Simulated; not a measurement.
# Smallest direct gap on the k points sampled of PbTe (within 0.1 Å of Fm-3m, No. 225, 8 atoms in the cell; start mp-1079574; relaxed to rocksalt, the ambient-pressure phase) at several levels of theory

No measured value is used here.

```tsv
level (code)	value (eV)	cell (Å³/atom)
LDA	?	32.46
PBEsol+SOC	0.13	33.84
r²SCAN+SOC	0.08	33.84
r²SCAN+rVV10	1.02	34.17
HSE06+SOC	?	33.84
PBE0	1.67	33.84
r²SCAN0	1.88	33.84
```

Q: What belongs in the gaps?

A: 
- LDA, value (eV): 0.57
- HSE06+SOC, value (eV): 0.16

Computed values are for a static lattice. Spin–orbit coupling is included only where a level's name says +SOC; with heavier elements it mostly lowers gaps and can invert bands. Gaps are given as positive sizes whatever the band order. PbTe with spin–orbit coupling lies close to a band inversion at L, so a larger +SOC value can also mean a more strongly inverted gap, and the band order was not checked here.  Values are at the PBE-D3(BJ) cell; LDA at the level's own equilibrium cell; r²SCAN+rVV10 at the level's own equilibrium cell. Cutoffs and k meshes differ between the levels. The program's density-functional and Hartree–Fock values are scalar-relativistic unless marked +SOC, with PAW data made under PBE.

A start named mp-… is a Materials Project structure, which need not be a measured phase.
